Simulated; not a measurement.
Start from an 8-atom supercell of InCuS$_{2}$ in the chalcopyrite structure (space group I-42d, No. 122) at its relaxed geometry.

```xyz
8
Lattice="-2.7416 2.7416 5.5219 5.4832 0.0000 0.0000 0.0000 5.4832 0.0000" Properties=species:S:1:pos:R:3 pbc="T T T"
Cu     0.0000     2.7416     2.7609
Cu     0.0000     0.0000     0.0000
In     2.7416     5.4832     2.7609
In     2.7416     2.7416     0.0000
S     -1.3708     3.9319     4.1414
S      1.3708     7.0346     4.1414
S      4.2930     1.3708     1.3805
S      1.1903     4.1124     1.3805
```

Method: plane-wave PAW DFT at the PBEsol level (unnamed code 420 eV), no spin-orbit coupling.

One neutral defect a cell, atoms relaxed at fixed cell.

One change was made to it. Results:

| quantity | base | after |
|---|---|---|
| pressure | 0.0 GPa | -7.0 GPa |
| largest displacement of a host atom from its site in the perfect cell | – | 0.16 Å |

Question: Name the change that was made.
A. In on a S site (antisite)
B. Co on a Cu site, symmetric start
C. Cu on a In site (antisite)
D. S on a In site (antisite)
E. In on a Cu site (antisite), symmetric start

Answer: C, Cu on a In site (antisite). For comparison, the pressure in the other runs: In on a S site (antisite) gives 4.1 GPa; S on a In site (antisite) gives -1.0 GPa; Co on a Cu site, symmetric start gives -0.6 GPa; In on a Cu site (antisite), symmetric start gives 14.3 GPa.

Other magnetic orders, which the real material may have, were not ruled out. In so small a cell the defect repeats every few ångströms: this is an ordered compound, not a dilute defect. The mesh was chosen for an insulator and is coarse for the gapless case. Defects with a symmetric start kept the site's symmetry and may sit on a saddle; the others started slightly shaken. Spin-polarised in the final run: Co on a Cu site; the other runs are not.
